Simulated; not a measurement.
Formation energy of the bound charge states of V_O in HfSiO4 (I4_1/amd) (start: the O site; 96-site cell, 2×2×2 shifted sampling) against the Fermi level, Hf-rich (Δμ(O) = -4.22 eV, bounded by monoclinic HfO2; only phases computed here count, gases as isolated molecules at 0 K). Calculation: PBE, PAW (plane waves to 420 eV).

Details: 96-site cell; 2×2×2 shifted k-points; host gap 5.31 eV; charged states image-corrected; no spin–orbit coupling; finite-size errors of tenths of an eV; flagged in the runs: a doubtful potential alignment, a host whose relaxation on this sampling wasn't shown to rest, a strain field that reaches the edge of the cell.

| E_F − E_VBM (eV) | q = +2 | q = +1 | q = 0 |
|---|---|---|---|
| 0.00 | -2.95 | 0.51 | 1.40 |
| 0.66 | -1.63 | 1.18 | 1.40 |
| 1.33 | -0.30 | 1.84 | 1.40 |
| 1.99 | 1.03 | 2.50 | 1.40 |
| 2.65 | 2.35 | 3.17 | 1.40 |
| 3.32 | 3.68 | 3.83 | 1.40 |
| 3.98 | 5.01 | 4.49 | 1.40 |
| 4.64 | 6.34 | 5.16 | 1.40 |
| 5.31 | 7.66 | 5.82 | 1.40 |

Crossings of the lowest lines: (+2/0) at 2.18 eV.
